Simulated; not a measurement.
# Effect of 2 layers on CoSi2

The parent structure is CoSi₂ (space group Fm-3m, No. 225; a = 5.3603 Å; non-magnetic). Axes: x, y, z lie along the cube axes.

Perturbation: a free-standing slab of 2 layers (6 atoms, 3 a layer) is cut normal to [111], with 15 Å of vacuum and the in-plane cell held at bulk.

Level of theory: plane-wave PAW DFT at the PBE level (unnamed code 420 eV), no spin-orbit coupling, earlier PAW set. Settings: 14×14×1 k-points, 0.05 eV Fermi–Dirac smearing, for the changed cell.

The shortest interatomic distance decreases by 0.032 Å (2.321 Å → 2.289 Å) and the band gap stays zero. The excess energy per area of both faces (slab less bulk energy over the cell's area: twice a surface energy) comes out as 2.8 J/m² (uncertain by up to 0.08 J/m²) and the thickness between the outermost nuclei comes out as 4.45 Å. The change of the spacing d12 from its bulk value of 0.774 Å is -13.3 % and the change of the spacing d23 from its bulk value of 0.774 Å comes out as +2.6 %.

Final structure:

```yaml
crystal:
  lattice:
    - [3.79033, 0.00000, 0.00000]
    - [1.89517, 3.28252, 0.00000]
    - [0.00000, 0.00000, 19.64219]
  atoms:
    - { symbol: Si, position: [0.66667, 0.16667, 0.38677] }
    - { symbol: Co, position: [0.33333, 0.83333, 0.42092] }
    - { symbol: Si, position: [0.00000, 0.50000, 0.46135] }
    - { symbol: Si, position: [0.33333, 0.83333, 0.53865] }
    - { symbol: Co, position: [0.00000, 0.50000, 0.57908] }
    - { symbol: Si, position: [0.66667, 0.16667, 0.61323] }
```

The excess energy carries the mismatch between the slab's and the bulk's meshes. No phonon test of stability was made. Starting moments died away, wholly or in part, for the base; another magnetic solution may exist. The final runs are not spin-polarised. An odd electron count without spin: CoSi2.
